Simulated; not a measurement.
## What uniaxial strain ε_xx = +1.66 % does to VN

The reference is VN in the rock salt structure (space group Fm-3m, No. 225; a = 4.116 Å; ferromagnetic; relaxed with 0.1 eV smearing). Axes: x, y, z lie along the cube axes.

Perturbation: uniaxial strain ε_xx = +1.66 %, all other strain components held at zero, atoms relaxed at fixed cell.

Calculations: r2SCAN, without spin-orbit coupling. k-mesh 24×24×24 (Γ-centred); smearing 0.1 eV (Fermi–Dirac).

```tsv
quantity	base	changed	shift
volume per atom	8.72 Å³	8.86 Å³	+0.14 Å³
space group	Fm-3m (No. 225)	I4/mmm (No. 139)	–
energy relative to the base (free energy F)	0 meV/atom	+2.9 meV/atom	+2.9 meV/atom
band gap	zero	zero	–
magnetic state	ferromagnetic	ferromagnetic	–
largest site moment	0.65 μB	0.84 μB	+0.19 μB
stress (xx, yy, zz, yz, xz, xy; compression positive)	–	(-6.1, -0.8, -0.8, 0.0, 0.0, 0.0) GPa	–
```

The magnetic state is the one reached from the starting moments; the real material's order can differ, and small cells can't hold many antiferromagnetic ones. Whether these cells are dynamically stable was not tested. Seeded moments were not kept for the base.
